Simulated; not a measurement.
```xyz
35
Lattice="5.7332 0.0000 0.0000 0.0000 5.7332 0.0000 0.0000 0.0000 41.1545" Properties=species:S:1:pos:R:3 pbc="T T T"
Cs     0.0000     0.0000    -0.0130
Cl     2.8666     2.8666    -0.0295
Pb     2.8666     2.8666     2.7641
Cl     2.8666     0.0000     2.9331
Cl     0.0000     2.8666     2.9331
Cs     0.0000     0.0000     5.4989
Cl     2.8666     2.8666     5.7205
Pb     2.8666     2.8666     8.5331
Cl     2.8666     0.0000     8.6704
Cl     0.0000     2.8666     8.6704
Cs     0.0000     0.0000    11.2135
Cl     2.8666     2.8666    11.4704
Pb     2.8666     2.8666    14.2885
Cl     2.8666     0.0000    14.4177
Cl     0.0000     2.8666    14.4177
Cs     0.0000     0.0000    16.9552
Cl     2.8666     2.8666    17.2233
Pb     2.8666     2.8666    20.0459
Cl     2.8666     0.0000    20.1742
Cl     0.0000     2.8666    20.1742
Cs     0.0000     0.0000    22.6953
Cl     2.8666     2.8666    22.9802
Pb     2.8666     2.8666    25.8112
Cl     2.8666     0.0000    25.9213
Cl     0.0000     2.8666    25.9213
Cs     0.0000     0.0000    28.4114
Br     2.8666     2.8666    28.8844
Pb     2.8666     2.8666    31.9566
Br     2.8666     0.0000    32.3997
Br     0.0000     2.8666    32.3997
Cs     0.0000     0.0000    35.0125
Br     2.8666     2.8666    35.1001
Pb     2.8666     2.8666    38.0958
Br     2.8666     0.0000    38.5191
Br     0.0000     2.8666    38.5191
```

Method: PBE (plane waves to 420 eV, PAW). Scalar-relativistic, without spin–orbit coupling; in lead halides that coupling strongly lowers the conduction-band edge (Pb 6p), and with it the gap. Its k-point mesh 4×4×1, Fermi–Dirac width 0.01 eV.

Problem. This cell holds two materials in layers. Name them, and give its gap.

Solution. A (001) superlattice of 5 unit cells of CsPbCl3 and 2 of CsPbBr3 (both in the cubic perovskite type), in-plane lattice that of CsPbCl3; the cell holds Cs7Cl15Pb7Br6 (CsPbCl3 and CsPbBr3 held in this type, which need not be the stable form; untilted, as the cell's symmetry holds it, where tilts can lie lower). The relaxed layers are polar: Pb sits off the halide planes along the normal, most in CsPbBr3, and the gap is that of this distorted structure.
strain of bulk CsPbBr3 held on this lattice, in plane and along the normal: -4.45 %, then +1.52 %
PBE gap of the superlattice over the mesh and listed points off it: 2.01 eV
